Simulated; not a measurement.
BaSi2 (model structure, started from the C54 type, Fddd, No. 70, 6 atoms in the cell): properties by level of theory

```csv
level (code),equilibrium volume per atom (Å³/atom),formation enthalpy (eV/atom)
PBE,…,0.072
PBEsol,…,0.033
PBE-D3(BJ),…,0.045
```

Q: Some entries are withheld; supply them.

A: 
- PBE, equilibrium volume per atom (Å³/atom): 28.19
- PBEsol, equilibrium volume per atom (Å³/atom): 26.40
- PBE-D3(BJ), equilibrium volume per atom (Å³/atom): 26.68

The program's density-functional and Hartree–Fock values are scalar-relativistic unless marked +SOC, with PAW data made under PBE.

A model structure was made by putting elements into a prototype or built by hand; it is no filed structure, need not be a known phase, and can be a saddle point held by its symmetry.
